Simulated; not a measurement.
We consider PbI2 (R-3m, No. 166, 6 atoms in the cell; start mp-569595), described by dielectric-dependent PBEsol hybrid (PAW).

Settings: plane-wave cutoff 460 eV, 6×6×6 k mesh, Fermi–Dirac smearing 0.01 eV, scalar-relativistic PAW data made under PBE.

Cell (relaxed with PBEsol):

Space group R-3m, hexagonal axes (No. 166); a = b = 4.541 Å, c = 42.654 Å, α = β = 90.00°, γ = 120.00°

| atom | site | symmetry | x | y | z |
|---|---|---|---|---|---|
| Pb | 6c | 3m | 0.0000 | 0.0000 | 0.4171 |
| I | 6c | 3m | 0.0000 | 0.0000 | 0.1274 |
| I | 6c | 3m | 0.0000 | 0.0000 | 0.2932 |
(The calculation used a cell of 6 atoms; values per cell refer to that cell.)

Estimate the band gap that the calculation returns.


- band gap: 3.05 eV (on the SCF k mesh)

Note: cell and atoms aren't relaxed at this level (largest force component 0.04 eV/Å).

Spin–orbit coupling is not included; with these elements it can move the gap by several tenths of an eV or more.

Cost on a shared machine: about 90 core-minutes (a rough figure).

A start named mp-… is a Materials Project structure, which need not be a measured phase.

The program is a first-principles code.
